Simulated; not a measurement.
## ZnCu2SnS4, response to strain

Take ZnCu2SnS4 (space group I-4, No. 82; a = 5.374 Å, c = 10.755 Å) as the base.

Strains are applied to the cell and any free atomic positions relax.

Method: PBEsol, no SOC.

Notes on the quantities. energy relative to the base: free energy F; pressure: mean of the normal stresses, compression positive; band gap: uncertain: the Fermi level lies in a band; the base alone.

| variant | energy relative to the base | pressure | band gap | shortest interatomic distance |
|---|---|---|---|---|
| base | 0 meV/atom | -0.01 GPa | 0.11 eV | 2.271 Å |
| isotropic strain −3.00 % | +44 meV/atom | 9.10 GPa | 0.37 eV | 2.200 Å |
| isotropic strain −2.25 % | +24 meV/atom | 6.43 GPa | 0.30 eV | 2.218 Å |
| isotropic strain −1.50 % | +10 meV/atom | 4.04 GPa | 0.24 eV | 2.236 Å |
| isotropic strain −0.75 % | +2.5 meV/atom | 1.90 GPa | 0.17 eV | 2.253 Å |

Stability against distortions was not tested. All final runs are without spin polarisation. The zero or small gap of ZnCu2SnS4 can change with the level of theory.
